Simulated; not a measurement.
System: antifluorite Na2O. Method: PBE (PAW).

Settings: plane-wave cutoff 520 eV, 10×10×10 k mesh, Fermi–Dirac smearing 0.01 eV, scalar-relativistic PAW data made under PBE.

On both sides of the equilibrium volume: at 14.271 Å³/atom the pressure is 0.96 GPa and the direct gap at Γ 1.976 eV; at 14.854 Å³/atom they are -0.86 GPa and 1.826 eV. The fitted bulk modulus is 45.4 GPa.

Task: Work out the volume deformation potential of this gap and its pressure coefficient, in two ways.

Result: a_V = dE_g/d ln V = (1.826 − 1.976)/ln(14.854/14.271) = -3.75 eV. Since dP = −B d ln V, dE_g/dP = −a_V/B = 83 meV/GPa. Straight from the pressures: (1.976 − 1.826)/(0.96 − (-0.86)) = 82 meV/GPa. At this level and over this range the gap at Γ widens under pressure.
